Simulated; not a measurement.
Base system: InAs in the zinc blende structure (space group F-43m, No. 216).

```
CELL_PARAMETERS angstrom
      0.00000     3.04364     3.04364
      3.04364     0.00000     3.04364
      3.04364     3.04364     0.00000
ATOMIC_POSITIONS crystal
  In 0.00000 0.00000 0.00000
  As 0.25000 0.25000 0.25000
```

Cartesian axes are those of the cell as printed.

All numbers come from PBEsol (PAW, no spin-orbit coupling).

Base values:

* **Pressure**: 0.0 GPa
* **Shortest interatomic distance**: 2.636 Å

It is then changed as follows: the cell is compressed by 1.00 % along z with no lateral relaxation, atoms relaxed at fixed cell.

Problem. Estimate the effect on the pressure.

Solution. The pressure (mean of the normal stresses, compression positive) goes from zero to 0.6 GPa.

Problem. What does the calculation give for the valley order after the change?

Solution. The valley order (the lowest conduction-band minima on the path, energy above the VBM, named in the base's zone) amounts to Γ 0.04 eV; L along [1-11] 0.87 eV; X along [001] 1.44 eV; X along [100] 1.49 eV. The Γ entry is no true conduction valley: PBEsol without spin-orbit coupling wrongly closes the gap of InAs and puts the s-like conduction level at Γ 0.33 eV below the VBM. The level at 0.04 eV is a p-like one, split by the strain from the top of the valence band.

Problem. Estimate the effect on the shortest interatomic distance.

Solution. The shortest interatomic distance falls by 0.009 Å (2.636 Å → 2.627 Å).

The cells carry an imposed strain or load. Whether these cells are dynamically stable was not tested. All final runs are without spin polarisation. Gaps under 0.05 eV, about the width of the smearing, are given as zero.
